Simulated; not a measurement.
## A computed series for SiC: element substitutions

Consider SiC in the wurtzite structure (space group P6_3mc, No. 186; a = 3.075 Å, c = 5.049 Å).

Each row replaces one element on all its sites; cell and atoms are relaxed.

All numbers come from r2SCAN, without spin-orbit coupling, earlier PAW set.

```csv
case,band gap,volume per atom
base,2.65 eV,10.34 Å³
C → S,0.28 eV,23.39 Å³
C → Be,zero,15.17 Å³
Si → Pb,zero,18.57 Å³
```

With Pb present, leaving out spin-orbit coupling can change the band edges. Whether these cells are dynamically stable was not tested. As relaxed here, SiS, BeSi and PbC are hypothetical phases, not in the database extracts checked. The final runs are not spin-polarised. SiS and BeSi (to P6_3/mmc) changed shape or symmetry markedly on relaxing and may have left the parent's structure type. The zero or small gap of SiS and PbC can change with the level of theory.
